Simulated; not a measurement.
## A computed series for BAs: response to strain

The parent structure is BAs in the zinc blende structure (space group F-43m, No. 216; a = 4.7679 Å). Axes: x, y, z lie along the cube axes.

Strains are applied to the cell and any free atomic positions relax; under biaxial strain the out-of-plane vector relaxes too.

Calculations: DFT with PBEsol, PAW potentials and a 420 eV plane-wave cutoff, without spin-orbit coupling.

Notes on the quantities. energy relative to the base: free energy F.

```json
[
 {"biaxial strain, plane normal [001], relaxed out of plane (%)": "0", "energy relative to the base (meV/atom)": "0.0"},
 {"biaxial strain, plane normal [001], relaxed out of plane (%)": "0.5", "energy relative to the base (meV/atom)": "0.7"},
 {"biaxial strain, plane normal [001], relaxed out of plane (%)": "1", "energy relative to the base (meV/atom)": "2.6"},
 {"biaxial strain, plane normal [001], relaxed out of plane (%)": "1.5", "energy relative to the base (meV/atom)": "?"},
 {"biaxial strain, plane normal [001], relaxed out of plane (%)": "2", "energy relative to the base (meV/atom)": "10.1"},
 {"biaxial strain, plane normal [001], relaxed out of plane (%)": "2.5", "energy relative to the base (meV/atom)": "15.6"},
 {"biaxial strain, plane normal [001], relaxed out of plane (%)": "3", "energy relative to the base (meV/atom)": "22.3"}
]
```

Fit ΔE = Aε² + Bε³ (ε in %) to the rows shown and predict the withheld row.

Least squares on the printed values gives A = 2.62 and B = -0.049 meV/atom (largest residual 0.1 meV/atom); this predicts 5.7 meV/atom, and the run gives 5.8 meV/atom, in agreement.

No phonon test of stability was made.
